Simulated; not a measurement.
Strongest site found for H on several surfaces, against ½ H2(g).

Host crystal: zinc-blende GaAs, with a band gap (PBE, scalar-relativistic without spin-orbit coupling).

Level of theory: PBE (plane waves to 420 eV, PAW).

Counted are starts at which the adsorbate stayed whole and on top. Thin slabs; Pt (100) is the unreconstructed face, though the clean surface reconstructs to a quasi-hexagonal top layer; no dispersion, zero-point or thermal terms; negative values mean binding. On GaAs, one H a cell leaves an odd number of electrons; that run started from zero magnetic moments, so a spin-polarized state could lie lower.

```
surface, area an adsorbate                      bonded to  E_ads (eV)  shortest bond to the host (Å)
----------------------------------------------  ---------  ----------  -----------------------------
fcc Ag (111), 7 Å²                                   3 Ag        0.26                           1.87
hcp Os (0001), 26 Å²                                 3 Os           …                           1.93
fcc Pt (100), 32 Å²                                  2 Pt           …                              …
zinc-blende GaAs (110) (As + Ga on top), 23 Å²         As           …                              …
```

### Question
Complete the blanks.

### Answer

- hcp Os (0001), 26 Å², E_ads (eV): -0.53
- fcc Pt (100), 32 Å², E_ads (eV): -0.61
- fcc Pt (100), 32 Å², shortest bond to the host (Å): 1.75
- zinc-blende GaAs (110) (As + Ga on top), 23 Å², E_ads (eV): 0.60
- zinc-blende GaAs (110) (As + Ga on top), 23 Å², shortest bond to the host (Å): 1.53
